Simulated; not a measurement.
# LiGaO2 (R-3m, No. 166; start mp-8002; another space group than a measured phase of this formula): properties by level of theory

| level (code) | lattice constant a (Å) | c axis length (Å) |
|---|---|---|
| LDA | ? | ? |
| PBE | 2.947 | 14.623 |
| PBEsol | 2.913 | 14.433 |
| PBE-D3(BJ) | 2.921 | 14.377 |
| PBE-D4 | ? | 14.391 |

### Question
What belongs in the gaps?

### Answer

- LDA, lattice constant a (Å): 2.881
- LDA, c axis length (Å): 14.174
- PBE-D4, lattice constant a (Å): 2.924

Caveats: the relaxation could not lower the start's symmetry, so the cell can be a saddle point above a distorted one (LDA, PBE, PBEsol, PBE-D3(BJ), PBE-D4). The program's density-functional and Hartree–Fock values are scalar-relativistic unless marked +SOC, with PAW data made under PBE.

Static lattice: no zero-point or thermal effects.

A start named mp-… is a Materials Project structure, which can be a computed phase never made.
